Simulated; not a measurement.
The parent structure is Bi2Te3 in the Bi2Te3 type structure (space group R-3m, No. 166).

```xyz
5
Lattice="2.1936 1.2665 10.0953 -2.1936 1.2665 10.0953 0.0000 -2.5329 10.0953" Properties=species:S:1:pos:R:3 pbc="T T T"
Bi     0.0000     0.0000    12.1187
Bi     0.0000     0.0000    18.1671
Te     0.0000     0.0000     0.0000
Te     0.0000     0.0000     6.3402
Te     0.0000     0.0000    23.9456
```

Levels (PAW): PBE-D3(BJ) (420 eV, scalar-relativistic without spin-orbit coupling); r2SCAN (500 eV, scalar-relativistic without spin-orbit coupling).

The geometry is relaxed with PBE-D3(BJ).

| Quantity | Result |
|---|---|
| PBE-D3(BJ) gap character | direct at Γ |
| PBE-D3(BJ) lowest conduction level above the VBM at special points | Γ 0.26 eV; L 0.57 eV; T 0.83 eV; F 0.88 eV |
| PBE-D3(BJ) width of the top valence band | 1.60 eV |

Question: Predict the gap character, lowest conduction level above the VBM at special points and width of the top valence band from r2SCAN.

Answer: The gap character is still direct at Γ; the lowest conduction level above the VBM at special points goes from Γ 0.26 eV; L 0.57 eV; T 0.83 eV; F 0.88 eV to Γ 0.49 eV; L 0.75 eV; T 0.97 eV; F 1.02 eV; the width of the top valence band goes up by 0.09 eV to 1.69 eV.

Single points use the geometry relaxed with PBE-D3(BJ). Spin-orbit coupling, left out here, inverts the band edges of Bi2Te3 at Γ, so the direct gap at Γ belongs to the scalar-relativistic model and not to the real material. Whether these cells are dynamically stable was not tested. Real Bi2Te3 is a narrow-gap semiconductor.
